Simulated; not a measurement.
## TaN: response to strain

Base system: TaN in the rock salt structure (space group Fm-3m, No. 225; relaxed with 0.1 eV smearing).

```xyz
2
Lattice="0.0000 2.1880 2.1880 2.1880 0.0000 2.1880 2.1880 2.1880 0.0000" Properties=species:S:1:pos:R:3 pbc="T T T"
N      0.0000     0.0000     0.0000
Ta     2.1880     2.1880     2.1880
```

Cartesian axes are those of the cell as printed.

Strains are applied to the cell and any free atomic positions relax; under biaxial strain the out-of-plane vector relaxes too; under stress the whole cell relaxes.

Calculations: DFT with PBEsol, PAW potentials and a 420 eV plane-wave cutoff, without spin-orbit coupling.

Notes on the quantities. pressure: mean of the normal stresses, compression positive; energy relative to the base: free energy F.

| change | pressure | energy relative to the base | volume per atom | space group |
|---|---|---|---|---|
| base | 0.0 GPa | 0 meV/atom | 10.47 Å³ | Fm-3m (No. 225) |
| biaxial strain −4.05 %, plane normal [001], relaxed out of plane | 29.2 GPa | +108 meV/atom | 9.85 Å³ | I4/mmm (No. 139) |
| isotropic strain −5.01 % | 77.1 GPa | +0.314 eV/atom | 8.98 Å³ | Fm-3m (No. 225) |
| isotropic strain −0.71 % | 8.0 GPa | +5.4 meV/atom | 10.25 Å³ | Fm-3m (No. 225) |
| uniaxial strain ε_yy = −1.22 % | 4.6 GPa | +4.1 meV/atom | 10.35 Å³ | I4/mmm (No. 139) |
| uniaxial strain ε_zz = −2.58 % | 10.5 GPa | +19 meV/atom | 10.20 Å³ | I4/mmm (No. 139) |
| uniaxial strain ε_zz = +1.92 % | -6.2 GPa | +8.7 meV/atom | 10.68 Å³ | I4/mmm (No. 139) |
| tensor shear ε_xz = +2.32 % | 0.3 GPa | +5.0 meV/atom | 10.47 Å³ | Immm (No. 71) |
| tensor shear ε_xz = −3.86 % | 0.8 GPa | +13 meV/atom | 10.46 Å³ | Immm (No. 71) |
| uniaxial stress, 5 GPa tension along z | – | +1.2 meV/atom | 10.53 Å³ | I4/mmm (No. 139) |

Beyond what the load breaks, stability against distortions was not tested. All final runs are without spin polarisation. This is not the structure that TaN has at room temperature and ambient pressure.
